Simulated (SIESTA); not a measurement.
Worked example: self-consistent single point of HgTe (R3m, 2 atoms in the cell) in SIESTA.

Level of theory: GGA PBEsol, numerical atomic orbitals TZP, PseudoDojo PBEsol standard norm-conserving potentials (rewritten from UPF to PSML) run with SIESTA 5.4.2.

The change in words: lattice scaled by 0.98; MeshCutoff: 350 Ry → 700 Ry. Reference geometry:
```
CELL_PARAMETERS angstrom
      0.00000     3.21385     3.21385
      3.21385     0.00000     3.21385
      3.21385     3.21385     0.00000
ATOMIC_POSITIONS crystal
  Hg 0.00449 0.00449 0.00449
  Te 0.25000 0.25000 0.25000
```

Reference input (self-consistent single point, DFT, GGA PBEsol, numerical atomic orbitals TZP, PseudoDojo PBEsol standard norm-conserving potentials (rewritten from UPF to PSML)): XC.functional = GGA; XC.authors = PBEsol; potentials = PseudoDojo PBEsol standard; PAO.BasisSize = TZP; PAO.EnergyShift = 0.01 Ry; MeshCutoff = 350 Ry; kgrid.MonkhorstPack = 3 3 3; OccupationFunction = FD; ElectronicTemperature = 116.05 K; MaxSCFIterations = 150; SCF.Mixer.Method = Pulay; SCF.Mixer.Weight = 0.25. This run's input differs from it in these lines:

```diff
@@ -12,5 +12,5 @@
 %block LatticeVectors
-     0.000000000    3.213850000    3.213850000
-     3.213850000    0.000000000    3.213850000
-     3.213850000    3.213850000    0.000000000
+     0.000000000    3.149573000    3.149573000
+     3.149573000    0.000000000    3.149573000
+     3.149573000    3.149573000    0.000000000
 %endblock LatticeVectors
@@ -26,3 +26,3 @@
 PAO.EnergyShift              0.01 Ry
-MeshCutoff                   350 Ry
+MeshCutoff                   700 Ry
 %block kgrid.MonkhorstPack
```

Output (repeated stretches shortened):

```
        iscf     Eharris(eV)        E_KS(eV)     FreeEng(eV)     dDmax    Ef(eV) dHmax(eV)
   scf:    1    -7283.639818    -7339.803299    -7339.806144  0.827529  0.898404 41.570172
   scf:    2    -7392.217892    -7374.257891    -7374.257891  0.819099 -1.227796  7.858177
   scf:    3    -7375.630973    -7375.087884    -7375.087884  0.219921 -1.491732  2.356307
   scf:    4    -7374.703028    -7375.006680    -7375.006680  0.207460 -1.999216  3.099215
   scf:    5    -7375.240163    -7375.153142    -7375.153142  0.127148 -1.861727  0.492368
   scf:    6    -7375.155374    -7375.156716    -7375.156716  0.032276 -1.817965  0.230704
   scf:    7    -7375.158013    -7375.157526    -7375.157526  0.007354 -1.825166  0.035656
   scf:    8    -7375.157545    -7375.157544    -7375.157544  0.001340 -1.836633  0.008946
   scf:    9    -7375.157546    -7375.157545    -7375.157545  0.000339 -1.834218  0.000582
mix: Pulay -- inversion failed, > SVD [rank/size] 5 / 7
   scf:   10    -7375.157545    -7375.157545    -7375.157545  0.000057 -1.834044  0.000487
SCF Convergence by DM+H criterion
max |DM_out - DM_in|         :     0.0000569598
max |H_out - H_in|      (eV) :     0.0004871640
SCF cycle converged after 10 iterations

Using DM_out to compute the final energy and forces

siesta: E_KS(eV) =            -7375.1575

siesta: E_KS - E_eggbox =     -7375.1575

siesta: Atomic forces (eV/Ang):
     1   -0.202276   -0.202276   -0.202276
     2    0.201572    0.201572    0.201572
   Tot   -0.000704   -0.000704   -0.000704
   Max    0.202276
   Res    0.201924    sqrt( Sum f_i^2 / 3N )
   Max    0.202276    constrained

Stress tensor Voigt[x,y,z,yz,xz,xy] (kbar):      -39.79      -39.79      -39.79       -7.00       -7.00       -7.00
(Free)E + p*V (eV/cell)    -7373.6057
Target enthalpy (eV/cell)    -7375.1575

siesta: Program's energy decomposition (eV):
siesta: FreeEng =     -7375.157545

   [... lines left out ...]
siesta:    -0.024835   -0.004371   -0.004371
siesta:    -0.004371   -0.024835   -0.004371
siesta:    -0.004371   -0.004371   -0.024835

siesta: Cell volume =         62.486332 Ang**3

siesta: Pressure (static):
siesta:                Solid            Molecule  Units
siesta:           0.00027049          0.00021606  Ry/Bohr**3
siesta:           0.02483522          0.01983773  eV/Ang**3
siesta:          39.79040411         31.78354904  kBar
```

The run converged in 10 iterations. Against the reference run the free energy rises by 22.5 meV/atom, the pressure goes from -0.29 to 3.98 GPa, the largest force goes from 0.278 to 0.350 eV/Å and the gap on the mesh goes from 0.278 to 0.429 eV.

The starting cell has typed, rounded lattice constants, without a prior relaxation at this level. Its lattice was rescaled by up to half a per cent. One atom was moved a little off its site on purpose. For this run, on top of that: lattice scaled by 0.98. Spin-orbit coupling is off. Undistorted zincblende HgTe is a zero-gap semimetal with inverted bands, so the gaps on this coarse 3×3×3 mesh, with an atom off its site, are not the material's band gap. Values carry the incompleteness of an atom-centred basis.
